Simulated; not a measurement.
# Ge on the B site (zinc-blende BAs host)

Level of theory: PBE, PAW (plane waves to 420 eV). The supercell holds 64 host sites (2×2×2 repeats of the unit cell), with a 2×2×2 shifted k-point sampling for the final energies. Site at the start: the B site. Finite-size correction: monopole term and site-potential alignment. Dielectric constants: PBE linear response of the host. Host gap at this level: 1.20 eV. Finite-size and sampling errors can reach tenths of an eV here. Levels are measured in PBE's own, too narrow, gap. Spin–orbit coupling is left out. Each state is the lowest found from its start.

```
charge         moment (μB)  largest move off a lattice site (Å)  image correction with alignment (eV)
------  ------------------  -----------------------------------  ------------------------------------
+1      not spin-polarised                                 0.25                                  0.39
0*                     1.0                                 0.27                                     –
−1*     not spin-polarised                                 0.29                                     –
```

* At this level the carrier isn't localised at the defect: at charge 0 electrons occupy the conduction band; at charge −1 electrons occupy the conduction band. Such a state is shallow or no state of the defect, and this cell gives it no level.

Only one start was run for each charge, so lower states aren't ruled out.

Flagged in the runs: a doubtful potential alignment.
